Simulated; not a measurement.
A structure of (CdSe)1/(HgSe)17 zinc blende (110) superlattice on CdSe (CdSe held in this type, which need not be the stable form) off equilibrium:

```
CELL_PARAMETERS angstrom
      4.38166     0.00000     0.00000
      0.00000     6.19481     0.00000
      0.00000     0.00000    40.18420
ATOMIC_POSITIONS crystal
  Cd 0.00000 0.99332 0.00000
  Se 0.50000 0.23862 0.00000
  Hg 0.50000 0.49626 0.05483
  Se 0.00000 0.75189 0.05524
  Hg 0.00000 0.99974 0.11069
  Se 0.50000 0.25315 0.11080
  Hg 0.50000 0.49979 0.16631
  Se 0.00000 0.75321 0.16630
  Hg 0.00000 0.99926 0.22191
  Se 0.50000 0.25269 0.22193
  Hg 0.50000 0.49890 0.27753
  Se 0.00000 0.75236 0.27754
  Hg 0.00000 0.99865 0.33314
  Se 0.50000 0.25211 0.33316
  Hg 0.50000 0.49852 0.38876
  Se 0.00000 0.75198 0.38877
  Hg 0.00000 0.99845 0.44438
  Se 0.50000 0.25191 0.44439
  Hg 0.50000 0.49843 0.50000
  Se 0.00000 0.75189 0.50000
  Hg 0.00000 0.99845 0.55562
  Se 0.50000 0.25191 0.55561
  Hg 0.50000 0.49852 0.61124
  Se 0.00000 0.75198 0.61123
  Hg 0.00000 0.99865 0.66686
  Se 0.50000 0.25211 0.66684
  Hg 0.50000 0.49890 0.72247
  Se 0.00000 0.75236 0.72246
  Hg 0.00000 0.99926 0.77809
  Se 0.50000 0.25269 0.77807
  Hg 0.50000 0.49979 0.83369
  Se 0.00000 0.75321 0.83370
  Hg 0.00000 0.99974 0.88931
  Se 0.50000 0.25315 0.88920
  Hg 0.50000 0.49626 0.94517
  Se 0.00000 0.75189 0.94476
```

The numbers are results of PBE (plane waves to 420 eV, PAW), not measurements. No spin–orbit coupling. Its k-point mesh 7×5×1, Fermi–Dirac width 0.01 eV.

Problem. What forces act on the atoms (eV/Å, in the order given), and what is the pressure?

Solution. 
```tsv
atom	Fx	Fy	Fz
Cd1	0.000	-0.015	0.000
Se2	0.000	0.179	0.000
Hg3	0.000	-0.017	-0.034
Se4	0.000	-0.056	-0.002
Hg5	0.000	-0.006	0.006
Se6	0.000	-0.007	0.001
Hg7	0.000	-0.012	0.006
Se8	0.000	0.009	0.003
Hg9	0.000	-0.017	0.003
Se10	0.000	0.019	-0.001
Hg11	0.000	-0.018	0.002
Se12	0.000	0.020	-0.001
Hg13	0.000	-0.018	0.001
Se14	0.000	0.020	-0.001
Hg15	0.000	-0.018	0.000
Se16	0.000	0.019	-0.001
Hg17	0.000	-0.018	0.000
Se18	0.000	0.019	0.000
Hg19	0.000	-0.018	0.000
Se20	0.000	0.019	0.000
Hg21	0.000	-0.018	0.000
Se22	0.000	0.019	0.000
Hg23	0.000	-0.018	0.000
Se24	0.000	0.019	0.001
Hg25	0.000	-0.018	-0.001
Se26	0.000	0.020	0.001
Hg27	0.000	-0.018	-0.002
Se28	0.000	0.020	0.001
Hg29	0.000	-0.017	-0.003
Se30	0.000	0.019	0.001
Hg31	0.000	-0.012	-0.006
Se32	0.000	0.009	-0.003
Hg33	0.000	-0.006	-0.006
Se34	0.000	-0.007	-0.001
Hg35	0.000	-0.017	0.034
Se36	0.000	-0.056	0.002
```

Pressure: 0.45 GPa.
